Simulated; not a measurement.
**WC: response to strain**

Start from WC (space group P-6m2, No. 187; a = 2.9226 Å, c = 2.8464 Å; relaxed with 0.1 eV smearing). Axes: x lies along a and z along c of the hexagonal cell.

Strains are applied to the cell and any free atomic positions relax; under biaxial strain the out-of-plane vector relaxes too.

All numbers come from plane-wave PAW DFT at the PBE level (unnamed code 420 eV), no spin-orbit coupling, earlier PAW set.

Notes on the quantities. pressure: mean of the normal stresses, compression positive.

```csv
variant,pressure,shortest interatomic distance,space group
base,0.0 GPa,2.207 Å,P-6m2 (No. 187)
"biaxial strain −2.47 %, plane normal [001], relaxed out of plane",15.9 GPa,2.185 Å,P-6m2 (No. 187)
"biaxial strain −1.61 %, plane normal [001], relaxed out of plane",10.0 GPa,2.192 Å,P-6m2 (No. 187)
"biaxial strain −0.91 %, plane normal [001], relaxed out of plane",5.5 GPa,2.199 Å,P-6m2 (No. 187)
"biaxial strain −0.86 %, plane normal [001], relaxed out of plane",5.2 GPa,2.199 Å,P-6m2 (No. 187)
"biaxial strain +0.79 %, plane normal [001], relaxed out of plane",-4.4 GPa,2.215 Å,P-6m2 (No. 187)
isotropic strain +1.33 %,-14.1 GPa,2.237 Å,P-6m2 (No. 187)
isotropic strain +2.09 %,-21.0 GPa,2.254 Å,P-6m2 (No. 187)
uniaxial strain ε_yy = −3.01 %,12.1 GPa,2.177 Å,Amm2 (No. 38)
tensor shear ε_xz = +0.22 %,0.0 GPa,2.203 Å,C2 (No. 5)
```

Stability against distortions was not tested. All final runs are without spin polarisation.
